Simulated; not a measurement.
Starting structure for a constructed model of the (0001) surface of hcp Os, a layer of Fe in place of the second plane (bottom of the slab: a bare face, its two planes held).

```
CELL_PARAMETERS angstrom
      2.75423     0.00000     0.00000
     -1.37712     2.38523     0.00000
      0.00000     0.00000    27.00000
ATOMIC_POSITIONS crystal
  Os 0.66667 0.33333 0.30144
  Os 0.33333 0.66667 0.38193
  Os 0.66667 0.33333 0.46242
  Os 0.33333 0.66667 0.54291
  Fe 0.66667 0.33333 0.62074
  Os 0.33333 0.66667 0.69856
```

All values below come from PBE (plane waves to 420 eV, PAW).

Slab: 6 atoms, 10.7 Å thick at the start; k 16x16x1, smearing 0.1 eV, dipole-corrected; 2 atoms held, the rest relaxed; start symmetry kept, larger cells not searched; spin-polarised, no spin-orbit, no U. Held atoms (counted from 1): 1, 2.

### Question
Which atoms move most when this structure relaxes, how far, and what energy is gained?

### Answer
the energy falls by 0.14 eV. The run ends with a moment of 0.0 μB a cell. It is one candidate, not shown to be the stable structure of the face. Moves over a fifth of the largest (Å, atoms counted from 1):

```
atom    Δx    Δy     Δz
----  ----  ----  -----
Os6   0.00  0.00  -0.26
Fe5   0.00  0.00  -0.08
```

Path of the relaxation:

| step | E − E_final (eV) | largest force component (eV/Å) |
|---|---|---|
| 1 | 0.136 | 1.119 |
| 2 | 0.014 | 0.318 |
| 3 | 0.003 | 0.198 |
| 4 | 0.000 | 0.037 |
| 5 | 0.000 | 0.007 |
